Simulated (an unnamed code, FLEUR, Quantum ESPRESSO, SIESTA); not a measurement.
**One structure in several programs: Lu (P-1, 2 atoms in the cell)**

Self-consistent single point, at a second geometry (atoms moved at random). First geometry:

```
Lu
1.0
    1.75000    -3.03109     0.00000
    1.75000     3.03109     0.00000
    0.00000     0.00000     5.55000
Lu
2
Direct
  0.33333   0.66667   0.25000
  0.66667   0.33333   0.75000
```

Second geometry:
```
Lu
1.0
    1.75000    -3.03109     0.00000
    1.75000     3.03109     0.00000
    0.00000     0.00000     5.55000
Lu
2
Direct
  0.32700   0.65836   0.25327
  0.67300   0.34164   0.74673
```

Shared settings, as the unnamed code writes them: kpoints.mp_grid.grid = 10 10 6; scf.occupations.method = gaussian; scf.occupations.width = 0.0147 Ry. Potentials and cutoffs stand in the table.

```tsv
code	model	ΔF from the first geometry (meV/atom)	pressure (GPa)	largest force (eV/Å)	cutoff
SIESTA	GGA PBE, numerical atomic orbitals DZP, PseudoDojo PBE standard norm-conserving potentials (rewritten from UPF to PSML)	2.1	-2.16	0.161	grid 350 Ry
Quantum ESPRESSO	PBE, PSlibrary PAW (PBE) pseudopotentials	2.4	-0.20	0.169	50 Ry
unnamed code	PBE, default PAW files	2.4	-0.47	0.170	default
FLEUR	PBE, all-electron FLAPW (FLEUR), scalar-relativistic valence	–	–	0.172	Kmax 3.8 1/bohr
```

A dash marks a value that a program does not give, or that is left out as unsure.

On the unnamed code's run: spin-orbit coupling is off.

The spread over the programs that give each value: ΔF from the first geometry within 0.3 meV/atom; pressure within 1.96 GPa; largest force within 0.011 eV/Å.

SIESTA uses small atom-centred bases, whose incompleteness enters pressures, forces and empty levels differently from a plane-wave cutoff. FLEUR treats all electrons, but the usual bases taken here (sphere radii, linearisation, local orbitals, empty states) were not tested for convergence, so the values are no reference for the others. The unnamed code's pressure is given at a fixed set of plane waves, as the other plane-wave codes print theirs; with its correction for the finite basis it is -0.43 GPa. In the pressure, SIESTA (by 1.83) lies more than 1 GPa from the median of the plane-wave programs.

The starting cell has typed, rounded lattice constants, without a prior relaxation at this level. For this run, on top of that: atoms moved at random.

Left out of this page: Elk (not drawn, or without a comparable value).

Keys are those of the unnamed code.
